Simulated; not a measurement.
Start from MgAl2O4 in the spinel structure (space group Fd-3m, No. 227; a = 8.1059 Å). Axes: x, y, z lie along the cube axes.

Method: plane-wave PAW DFT at the PBEsol level (unnamed code 420 eV), without spin-orbit coupling.

Strains are applied to the cell and any free atomic positions relax; under biaxial strain the out-of-plane vector relaxes too.

One change was made to it. Results:

```csv
quantity,base,after
band gap,5.21 eV,5.24 eV
smallest direct gap,5.22 eV,5.25 eV
```

Task: What was done to the base?
(A) isotropic strain −1.45 %
(B) biaxial strain −4.94 %, plane normal [001], relaxed out of plane
(C) biaxial strain −0.52 %, plane normal [110], relaxed out of plane

Result: C, biaxial strain −0.52 %, plane normal [110], relaxed out of plane. For comparison, the band gap in the other runs: biaxial strain −4.94 %, plane normal [001], relaxed out of plane gives 5.52 eV; isotropic strain −1.45 % gives 5.63 eV.

Whether these cells are dynamically stable was not tested.
